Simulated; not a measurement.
A geometry from early in the relaxation of OH on the 1x1 (101) surface of tetragonal HfO2 (a metastable polymorph) (cut with top plane O), one in a 2x1 cell, started at the site 'bridge O-O (span 4.0 Å)'.

Host crystal: tetragonal HfO2, with a band gap (PBE, scalar-relativistic without spin-orbit coupling).

```xyz
38
Lattice="7.2087 0.0000 0.0000 0.0000 6.3798 0.0000 0.0000 0.0000 27.0000" Properties=species:S:1:pos:R:3 pbc="T T T"
O      1.8022     3.1786     9.7183
O      5.4066     3.1786     9.7183
O      0.0000     0.3987     9.8916
O      3.6044     0.3987     9.8916
Hf     0.0000     4.3219    10.6690
Hf     3.6044     4.3219    10.6690
Hf     1.8022     1.2825    10.5172
Hf     5.4066     1.2825    10.5172
O      1.8022     5.2749    11.1815
O      5.4066     5.2749    11.1815
O      0.0000     2.4889    11.5079
O      3.6044     2.4889    11.5079
O      1.8022     1.0607    12.6196
O      5.4066     1.0607    12.6196
O      0.0000     4.6421    12.8574
O      3.6044     4.6421    12.8574
Hf     0.0000     2.2520    13.5836
Hf     3.6044     2.2520    13.5836
Hf     1.8022     5.5521    13.4164
Hf     5.4066     5.5521    13.4164
O      1.8022     3.1620    14.1426
O      5.4066     3.1620    14.1426
O      0.0000     0.3636    14.3804
O      3.6044     0.3636    14.3804
O      1.8022     5.3152    15.4921
O      5.4066     5.3152    15.4921
O      0.0000     2.5292    15.8185
O      3.6044     2.5292    15.8185
Hf     0.0000     0.1418    16.4828
Hf     3.6044     0.1418    16.4828
Hf     1.8022     3.4823    16.3310
Hf     5.4066     3.4823    16.3310
O      1.8022     1.0256    17.1085
O      5.4066     1.0256    17.1085
O      0.0000     4.6255    17.2817
O      3.6044     4.6255    17.2817
O      0.9011     2.8256    18.5217
H      1.4511     2.8256    19.3217
```

Set-up: 38 atoms, 7.6 Å thick at the start under the adsorbate (thin: gaps and levels are the slab's own); mesh 3x3x1; 0.01 eV smearing; dipole correction on; one frame; no symmetry held; spin-polarised, no spin-orbit, no U, no dispersion correction.

Problem. Which of the free atoms feel forces over three tenths of the largest in PBE, and what are they? Held atoms (counted from 1): 1, 2, 3, 4, 5, 6, 7, 8, 9, 10, 11, 12, 13, 14, 15, 16.

Solution. 

| atom | Fx (eV/Å) | Fy | Fz |
|---|---|---|---|
| Hf31 | -0.23 | -0.54 | 1.69 |
| O37 | 0.33 | -0.06 | -1.14 |
| O35 | -0.57 | 0.76 | -0.28 |
| O33 | 0.17 | -0.69 | -0.16 |
| Hf29 | -0.20 | 0.53 | -0.05 |
